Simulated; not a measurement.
Take W in the bcc (W type) structure (space group Im-3m, No. 229; a = 3.1839 Å; relaxed with 0.1 eV smearing) as the base. Axes: x, y, z lie along the cube axes.

The values are results of PBE (plane waves to 420 eV, PAW, without spin-orbit coupling), earlier PAW set, not measurements.

Strains are applied to the cell and any free atomic positions relax; under biaxial strain the out-of-plane vector relaxes too; under stress the whole cell relaxes.

One change was made to it. Results:

| quantity | base | after |
|---|---|---|
| volume per atom | 16.14 Å³ | 16.00 Å³ |
| energy relative to the base (free energy F) | 0 meV/atom | +7.6 meV/atom |

### Question
What was done to the base?
A. tensor shear ε_xz = +0.39 %
B. uniaxial stress, 8 GPa compression along z
C. isotropic strain −0.74 %
D. uniaxial strain ε_yy = −5.87 %
E. biaxial strain +0.25 %, plane normal [001], relaxed out of plane

### Answer
B, uniaxial stress, 8 GPa compression along z. For comparison, the volume per atom in the other runs: biaxial strain +0.25 %, plane normal [001], relaxed out of plane gives 16.19 Å³; isotropic strain −0.74 % gives 15.78 Å³; uniaxial strain ε_yy = −5.87 % gives 15.19 Å³; tensor shear ε_xz = +0.39 % gives 16.14 Å³.

Stability under load was not tested beyond the relaxation. All final runs are without spin polarisation.

The program is a code for electronic structure.
